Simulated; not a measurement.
Cell and atoms of liquid or glassy (it is in mid-quench) Hf32La4O70: The frame is taken from the quench, at a set temperature of 2392 K (mean kinetic temperature of the ramp that ends there 2769 K), run with the CHGNet potential and a short-range wall. O atoms were pushed apart under 1.9 Å during the dynamics, to hinder bonds among them. The volume is set by the preparation, not predicted. It is a model cell: composition and starting density were chosen by hand, and all elements were melted together. The stretch lasted under a few ps.

```
CELL_PARAMETERS angstrom
     11.40080     0.00000     0.00000
      0.00000    11.40080     0.00000
      0.00000     0.00000    11.40080
ATOMIC_POSITIONS crystal
  Hf 0.11070 0.79285 0.24655
  Hf 0.68792 0.11342 0.05331
  Hf 0.70629 0.35706 0.87232
  Hf 0.78119 0.10063 0.57646
  Hf 0.45981 0.25638 0.49586
  Hf 0.41335 0.77477 0.22049
  Hf 0.39982 0.22401 0.99333
  Hf 0.61018 0.60477 0.67406
  Hf 0.76918 0.87519 0.80360
  Hf 0.18886 0.25254 0.22770
  Hf 0.99822 0.25427 0.47107
  Hf 0.06594 0.96819 0.46797
  Hf 0.26577 0.55382 0.78105
  Hf 0.95554 0.14954 0.84051
  Hf 0.57400 0.49639 0.41012
  Hf 0.90860 0.61757 0.38113
  Hf 0.47518 0.66286 0.96215
  Hf 0.60140 0.45002 0.12456
  Hf 0.48166 0.98646 0.62755
  Hf 0.18140 0.97309 0.03398
  Hf 0.34436 0.69002 0.48820
  Hf 0.03860 0.72864 0.90596
  Hf 0.02783 0.71162 0.61015
  Hf 0.76153 0.39776 0.57018
  Hf 0.00355 0.40715 0.73581
  Hf 0.47735 0.94452 0.92665
  Hf 0.70948 0.24642 0.30487
  Hf 0.26038 0.87291 0.74026
  Hf 0.91819 0.07273 0.23125
  Hf 0.24034 0.22666 0.70871
  Hf 0.22085 0.44565 0.44182
  Hf 0.27882 0.49958 0.09031
  La 0.74466 0.77290 0.09881
  La 0.93565 0.42836 0.14881
  La 0.43002 0.06742 0.29089
  La 0.67860 0.78079 0.45668
  O  0.53971 0.81379 0.08330
  O  0.80790 0.01410 0.10414
  O  0.29389 0.23428 0.36605
  O  0.20509 0.49284 0.28086
  O  0.12155 0.13944 0.47301
  O  0.66690 0.94662 0.93114
  O  0.90129 0.73767 0.50579
  O  0.73358 0.55758 0.50686
  O  0.94718 0.77460 0.74791
  O  0.30912 0.07343 0.97936
  O  0.61786 0.57895 0.99646
  O  0.72136 0.73712 0.70535
  O  0.48454 0.05028 0.77832
  O  0.56262 0.28132 0.93056
  O  0.71279 0.43509 0.28388
  O  0.84150 0.28930 0.40477
  O  0.72208 0.49056 0.73581
  O  0.21460 0.87263 0.37701
  O  0.83722 0.79663 0.93820
  O  0.15469 0.40981 0.80429
  O  0.65215 0.27140 0.12461
  O  0.46698 0.07734 0.47454
  O  0.41489 0.83718 0.54506
  O  0.51454 0.65641 0.53386
  O  0.55940 0.41557 0.58207
  O  0.17923 0.66394 0.86474
  O  0.29325 0.04479 0.68184
  O  0.51307 0.07864 0.02387
  O  0.16023 0.87470 0.87012
  O  0.30344 0.67255 0.33291
  O  0.28849 0.88529 0.16188
  O  0.91773 0.51248 0.53719
  O  0.48175 0.61786 0.79563
  O  0.99538 0.90547 0.31394
  O  0.05250 0.64735 0.31344
  O  0.76315 0.17596 0.90943
  O  0.32837 0.66103 0.10190
  O  0.64213 0.23121 0.54670
  O  0.33367 0.22423 0.15780
  O  0.03064 0.58071 0.74611
  O  0.83430 0.03449 0.74289
  O  0.86783 0.26595 0.62040
  O  0.89220 0.32335 0.82860
  O  0.30914 0.27437 0.85780
  O  0.26991 0.72928 0.67381
  O  0.32515 0.31998 0.58845
  O  0.06631 0.83294 0.08483
  O  0.16939 0.63733 0.48603
  O  0.39781 0.46420 0.43644
  O  0.91272 0.23751 0.18311
  O  0.06300 0.36685 0.57604
  O  0.80774 0.05834 0.35712
  O  0.79588 0.74489 0.30144
  O  0.97725 0.61964 0.04370
  O  0.54334 0.33348 0.34795
  O  0.35223 0.83454 0.89911
  O  0.04477 0.07728 0.95881
  O  0.63934 0.08763 0.24877
  O  0.93221 0.06402 0.51741
  O  0.15414 0.35686 0.07664
  O  0.34689 0.51842 0.92362
  O  0.08731 0.08547 0.18947
  O  0.08320 0.34230 0.34609
  O  0.08073 0.18209 0.73762
  O  0.67326 0.94246 0.58357
  O  0.57258 0.57974 0.24205
  O  0.10013 0.88980 0.62600
  O  0.52305 0.82889 0.35216
  O  0.73608 0.44061 0.01829
  O  0.42800 0.40866 0.09667
```

Calculation: PBE, scalar-relativistic without spin-orbit coupling (plane waves to 420 eV, PAW). Sampling: the zone centre alone; Fermi-Dirac width 0.1 eV; no spin polarisation.

Task: What static pressure (without the ions' kinetic part) does the frame have on this sampling and cutoff?

Result: 3.83 GPa

Task: List the forces that the calculation returns.

Result: 
| atom | Fx | Fy | Fz |
|---|---|---|---|
| Hf1 | 2.49 | 1.74 | 1.55 |
| Hf2 | -2.53 | 0.94 | -1.32 |
| Hf3 | 1.03 | -1.79 | 1.67 |
| Hf4 | -1.07 | -0.89 | 0.03 |
| Hf5 | 0.38 | 4.08 | -0.77 |
| Hf6 | -0.45 | -1.21 | 1.35 |
| Hf7 | 1.43 | 1.29 | -0.11 |
| Hf8 | -0.43 | 0.27 | 0.55 |
| Hf9 | 1.95 | -0.09 | -1.09 |
| Hf10 | -3.53 | -0.74 | -0.36 |
| Hf11 | -0.24 | -1.05 | 1.07 |
| Hf12 | 3.73 | 0.02 | 0.18 |
| Hf13 | -1.04 | -0.16 | -0.77 |
| Hf14 | -4.05 | -1.63 | 0.92 |
| Hf15 | -1.06 | 1.36 | -1.55 |
| Hf16 | -3.98 | -0.13 | 2.90 |
| Hf17 | -2.21 | -0.66 | 0.68 |
| Hf18 | -0.84 | -1.06 | 1.66 |
| Hf19 | 0.09 | -1.94 | -4.93 |
| Hf20 | -2.80 | 0.49 | -0.63 |
| Hf21 | -1.12 | 1.66 | 1.97 |
| Hf22 | -5.34 | 1.32 | 2.09 |
| Hf23 | 1.74 | -0.97 | 2.66 |
| Hf24 | -0.11 | -0.56 | 0.17 |
| Hf25 | 0.58 | 2.96 | -3.05 |
| Hf26 | 2.43 | 3.15 | 0.92 |
| Hf27 | -1.87 | -1.17 | -1.55 |
| Hf28 | -1.46 | 4.25 | -0.60 |
| Hf29 | -0.51 | -3.05 | -1.89 |
| Hf30 | 1.03 | -1.39 | 1.38 |
| Hf31 | -0.83 | 0.08 | -1.84 |
| Hf32 | -1.24 | -3.44 | 1.91 |
| La33 | 0.36 | 0.31 | 0.94 |
| La34 | 0.88 | 0.46 | -1.69 |
| La35 | -0.04 | -0.46 | -2.93 |
| La36 | 0.31 | 1.37 | 0.17 |
| O37 | -1.80 | -0.99 | -1.41 |
| O38 | 2.80 | -2.18 | 1.43 |
| O39 | 2.45 | 0.22 | 1.65 |
| O40 | 1.85 | -1.09 | -2.14 |
| O41 | 1.34 | -2.40 | -0.55 |
| O42 | -1.44 | -1.27 | -1.26 |
| O43 | -0.27 | 1.25 | -1.16 |
| O44 | -4.11 | 1.63 | -1.96 |
| O45 | -0.27 | 1.27 | 1.34 |
| O46 | -0.11 | -1.89 | -0.83 |
| O47 | -2.55 | 3.27 | -0.04 |
| O48 | -2.26 | -0.22 | -0.20 |
| O49 | 1.20 | -1.06 | 2.52 |
| O50 | -0.53 | 1.46 | -1.40 |
| O51 | 2.15 | -0.14 | -0.41 |
| O52 | -0.88 | 1.31 | 0.84 |
| O53 | 1.12 | -3.17 | 0.56 |
| O54 | -1.61 | 0.82 | 0.75 |
| O55 | 1.07 | -0.23 | -0.13 |
| O56 | 2.50 | 0.05 | -0.41 |
| O57 | 0.69 | 0.46 | 2.38 |
| O58 | 0.13 | 1.24 | 2.13 |
| O59 | 0.57 | 4.30 | 3.10 |
| O60 | 1.54 | -2.16 | -0.73 |
| O61 | 1.38 | 1.05 | -0.37 |
| O62 | 3.38 | -1.71 | 1.23 |
| O63 | 0.47 | 0.72 | -0.70 |
| O64 | -0.14 | 0.84 | 2.07 |
| O65 | -3.57 | 1.39 | 2.55 |
| O66 | 2.39 | 1.71 | -4.13 |
| O67 | 0.60 | 0.75 | -0.01 |
| O68 | 1.04 | -0.65 | -0.80 |
| O69 | 0.14 | 0.60 | -1.60 |
| O70 | -0.58 | 0.31 | 0.18 |
| O71 | -0.49 | -0.51 | -1.52 |
| O72 | 0.80 | 1.24 | -0.10 |
| O73 | 1.94 | 1.00 | -0.84 |
| O74 | 1.25 | -1.81 | -0.43 |
| O75 | 2.74 | -1.96 | -1.22 |
| O76 | -0.45 | -0.05 | -0.97 |
| O77 | 0.67 | 0.15 | -0.16 |
| O78 | -0.21 | -0.51 | 0.76 |
| O79 | -0.59 | 0.28 | 2.57 |
| O80 | 0.59 | -0.77 | -1.00 |
| O81 | 0.50 | -6.10 | -1.76 |
| O82 | -0.42 | -0.02 | 0.59 |
| O83 | 0.43 | 0.32 | -1.38 |
| O84 | 0.01 | -3.01 | 3.05 |
| O85 | -1.57 | 1.47 | 0.31 |
| O86 | -1.45 | 1.18 | 0.08 |
| O87 | 3.82 | 0.59 | 0.59 |
| O88 | -0.60 | 1.74 | 1.14 |
| O89 | 0.84 | -2.07 | -0.73 |
| O90 | 0.13 | -1.18 | -0.35 |
| O91 | -0.12 | -2.92 | 0.68 |
| O92 | 2.36 | -1.79 | -0.57 |
| O93 | 0.47 | -0.56 | 0.49 |
| O94 | -2.87 | 0.86 | -0.15 |
| O95 | -0.33 | 0.16 | 1.10 |
| O96 | -0.25 | 1.33 | 1.21 |
| O97 | 0.30 | 0.42 | 0.68 |
| O98 | 3.85 | 0.83 | -0.15 |
| O99 | -1.14 | 0.12 | 0.07 |
| O100 | -0.51 | 0.68 | -0.94 |
| O101 | -1.13 | 2.24 | 1.07 |
| O102 | -1.74 | 1.69 | 0.78 |
| O103 | 0.24 | -1.03 | -1.41 |
| O104 | -1.58 | 0.48 | -2.56 |
| O105 | 4.56 | -1.95 | -1.21 |
| O106 | -0.42 | 0.62 | 0.06 |
(forces in eV/Å)
